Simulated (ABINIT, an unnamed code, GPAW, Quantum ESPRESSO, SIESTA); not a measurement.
# Mg6TiCo (Amm2, 8 atoms in the cell) computed with different codes at matched settings

Self-consistent single point.

```
CELL_PARAMETERS angstrom
      4.71661     0.00000     0.00000
      0.00000     3.01837     5.49984
      0.00000    -3.01837     5.49984
ATOMIC_POSITIONS crystal
  Mg 0.00000 0.82406 0.34412
  Mg 0.00000 0.34412 0.82406
  Mg 0.00000 0.32897 0.32897
  Mg 0.50000 0.68208 0.16122
  Mg 0.50000 0.16122 0.68208
  Mg 0.50000 0.16700 0.16700
  Ti 0.50000 0.69253 0.69253
  Co 0.00000 0.80003 0.80003
```

All programs got the same cell, k-point mesh and kind of occupations (in the unnamed code's words: kpoints.mp_grid.grid = 4 3 3; scf.occupations.method = gaussian; scf.occupations.width = 0.1 eV); potentials, basis and cutoffs are each program's usual ones.

```csv
code,model,pressure (GPa),largest force (eV/Å),k-points,cutoff
GPAW,"PBEsol, GPAW PAW datasets PBEsol (made by gpaw-setup)",-2.07,0.184,12,850 eV
Quantum ESPRESSO,"PBEsol, GBRV 1.5 ultrasoft (PBESOL) pseudopotentials",-2.21,0.201,12,50 Ry
unnamed code,"PBEsol, PAW files made with PBE",-2.10,0.197,12,420 eV
ABINIT,"PBEsol, PAW (JTH v2.0 PBE PAW, files made for PBE)",-2.09,0.185,12,60 Ry
SIESTA,"GGA PBEsol, numerical atomic orbitals DZP, PseudoDojo PBEsol standard norm-conserving potentials (rewritten from UPF to PSML)",0.16,0.313,20,grid 400 Ry
```

Size of the force on each atom (eV/Å): Sizes of forces hide their directions.

```tsv
code	Mg1	Mg2	Mg3	Mg4	Mg5	Mg6	Ti7	Co8
GPAW	0.109	0.109	0.008	0.066	0.066	0.025	0.177	0.184
Quantum ESPRESSO	0.112	0.112	0.008	0.064	0.064	0.022	0.190	0.201
unnamed code	0.112	0.112	0.008	0.063	0.063	0.023	0.185	0.197
ABINIT	0.108	0.108	0.008	0.060	0.060	0.023	0.175	0.185
SIESTA	0.313	0.313	0.065	0.078	0.078	0.127	0.274	0.151
```

The spread over the programs that give each value: pressure within 2.37 GPa; largest force within 0.129 eV/Å.

The starting cell comes from a database of computed structures (which also holds hypothetical and non-ambient phases and stackings), without a prior relaxation at this level. On the unnamed code's run: Spin polarisation is off. Without a gap this mesh is coarse (it stands for a supercell whose shortest vector is 18 Å).

Question: Why do the programs differ, and what cannot be compared?

Answer: Differences of this kind can come from the potentials, where these differ, and from what each basis and cutoff leave unconverged. The valence holds different numbers of electrons (GPAW 81, Quantum ESPRESSO 89, the unnamed code 89, ABINIT 89, SIESTA 89). The zero of total energies and Fermi levels follows the potentials and each program's conventions, so they are not compared here. SIESTA uses small atom-centred bases, whose incompleteness enters pressures, forces and empty levels differently from a plane-wave cutoff. The unnamed code's pressure is given at a fixed set of plane waves, as the other plane-wave codes print theirs. The programs reduce the same mesh by symmetry to different extents, which changes the work and not the result. In the pressure, SIESTA (by 2.25) lies more than 1 GPa from the median of the plane-wave programs. In the force vectors, SIESTA (by 0.375) lies more than 0.08 eV/Å from the median of the plane-wave programs.

The shared mesh is coarse (it stands for a supercell whose shortest vector is 18 Å), so the values are not converged in it.

Left out of this page: CP2K (unsound by tests on forces, stress, charge or solver warnings); Elk and FLEUR (not drawn, or without a comparable value).

Keys are those of the unnamed code.
